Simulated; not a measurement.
## A computed series for Au: response to strain

Take Au in the fcc (Cu type) structure (space group Fm-3m, No. 225; a = 4.0830 Å; relaxed with 0.1 eV smearing) as the base. Axes: x, y, z lie along the cube axes.

Strains are applied to the cell and any free atomic positions relax.

Level of theory: PBEsol (PAW; 420 eV plane waves; no SOC).

Notes on the quantities. energy relative to the base: free energy F; pressure: mean of the normal stresses, compression positive.

| variant | energy relative to the base | pressure | shortest interatomic distance |
|---|---|---|---|
| base | 0 meV/atom | 0.0 GPa | 2.887 Å |
| uniaxial strain ε_zz = −2.50 % | +6.9 meV/atom | 4.8 GPa | (withheld) |
| uniaxial strain ε_zz = −2.00 % | +4.3 meV/atom | 3.8 GPa | 2.858 Å |
| uniaxial strain ε_zz = −1.50 % | +2.4 meV/atom | 2.8 GPa | 2.866 Å |
| uniaxial strain ε_zz = −1.00 % | +1.1 meV/atom | 1.8 GPa | 2.873 Å |
| uniaxial strain ε_zz = −0.50 % | +0.3 meV/atom | (withheld) | (withheld) |
| uniaxial strain ε_zz = +1.00 % | +1.0 meV/atom | -1.7 GPa | 2.887 Å |
| uniaxial strain ε_zz = +1.50 % | +2.3 meV/atom | -2.5 GPa | 2.887 Å |
| uniaxial strain ε_zz = +2.00 % | +4.0 meV/atom | (withheld) | 2.887 Å |
| uniaxial strain ε_zz = +2.50 % | +6.1 meV/atom | -4.0 GPa | 2.887 Å |

Problem. Complete the table.

Solution. 
- uniaxial strain ε_zz = −2.50 %, shortest interatomic distance: 2.851 Å
- uniaxial strain ε_zz = −0.50 %, pressure: 0.9 GPa
- uniaxial strain ε_zz = −0.50 %, shortest interatomic distance: 2.880 Å
- uniaxial strain ε_zz = +2.00 %, pressure: -3.3 GPa

No phonon test of stability was made.
